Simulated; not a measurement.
Start from SrHfO3 in the cubic perovskite structure (space group Pm-3m, No. 221; a = 4.106 Å).

Modification: a hydrostatic pressure of 1.5 GPa.

Levels (PAW): PBEsol (420 eV, without spin-orbit coupling); PBEsol+SOC (420 eV, with spin-orbit coupling).

The geometry is relaxed with PBEsol.

| Item | Value |
|---|---|
| PBEsol pressure | 15.0 kbar |
| PBEsol gap character | indirect, R → Γ |
| PBEsol lowest conduction level above the VBM at special points | Γ 3.74 eV; X 4.32 eV; R 6.24 eV; M 6.59 eV |

### Question
What does PBEsol+SOC give at this geometry for the pressure, gap character, electron mass and lowest conduction level above the VBM at special points?

### Answer
The pressure shrinks by 1.9 kbar (15.0 kbar → 13.1 kbar); the gap character remains indirect, R → Γ; the electron mass (degenerate bands, along [100]) is 0.33, 0.75 mₑ (at Γ); the lowest conduction level above the VBM at special points changes from Γ 3.74 eV; X 4.32 eV; R 6.24 eV; M 6.59 eV to Γ 3.65 eV; X 4.31 eV; R 6.18 eV; M 6.49 eV.

Single points use the geometry relaxed with PBEsol. The spin-orbit shifts are approximate. Spin-orbit coupling, missing from the scalar runs, can matter with Hf. Load acts through the strain it causes; cell and atoms are relaxed under it. Masses are band curvatures over ±0.01 Å⁻¹ around the edge. No phonon test of stability was made. Many cubic perovskites are stable only at high temperature; tilts and polar distortions were not tested.
